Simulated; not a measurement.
(Cu,Ag)GaO2: AgCuGa$_{2}$O$_{4}$

A 16-atom cell of (Cu,Ag)GaO2 started in the delafossite structure, site fractions Cu 0.500, Ag 0.500, short-range order -0.33 in the first shell of the mixed sites (0 is random, a negative value favours unlike neighbours), space group C2/m at the end, an ordered arrangement that its symmetry holds.

Values marked by level come from PBE (plane waves to 420 eV, PAW); HSE06 (plane waves to 420 eV, PAW). Geometries and values that name no level are of the first. No spin–orbit coupling; PBE gaps are too small against experiment. Its k-point mesh 5×4×4, Fermi–Dirac width 0.01 eV. HSE06 ran on meshes of its own (3×3×3); its edges and gaps are taken over the mesh and over extra points off it, mostly where PBE has its edges.

| Property | Value |
|---|---|
| volume per atom | 11.91 Å³ |
| Ga–O bonds | 2.022 Å on average, from 1.994 to 2.051 (24) |
| Cu–O bonds | 1.921 Å on average, from 1.921 to 1.921 (4) |
| Ag–O bonds | 2.062 Å on average, from 2.062 to 2.062 (4) |
| PBE gap over the mesh and listed points off it | 0.59 eV |
| HSE06 gap (3×3×3 mesh) | 2.00 eV |

```yaml
crystal:
  lattice:
    - [3.02687, 5.24279, -0.00017]
    - [3.01629, -5.23668, -0.00781]
    - [-1.50367, -0.87924, -6.01628]
  atoms:
    - { symbol: Ga, position: [0.50283, 0.25255, 0.50623] }
    - { symbol: Ga, position: [0.49717, 0.74745, 0.49377] }
    - { symbol: Ga, position: [0.00283, 0.25255, 0.50623] }
    - { symbol: Ga, position: [0.99717, 0.74745, 0.49377] }
    - { symbol: Cu, position: [0.00000, 0.50000, 0.00000] }
    - { symbol: Ag, position: [0.00000, 0.00000, 0.00000] }
    - { symbol: Cu, position: [0.50000, 0.50000, 0.00000] }
    - { symbol: Ag, position: [0.50000, 0.00000, 0.00000] }
    - { symbol: O, position: [0.11777, 0.06421, 0.34262] }
    - { symbol: O, position: [0.10481, 0.54996, 0.31927] }
    - { symbol: O, position: [0.61777, 0.06421, 0.34262] }
    - { symbol: O, position: [0.60481, 0.54996, 0.31927] }
    - { symbol: O, position: [0.89519, 0.45004, 0.68073] }
    - { symbol: O, position: [0.88223, 0.93579, 0.65738] }
    - { symbol: O, position: [0.39519, 0.45004, 0.68073] }
    - { symbol: O, position: [0.38223, 0.93579, 0.65738] }
```
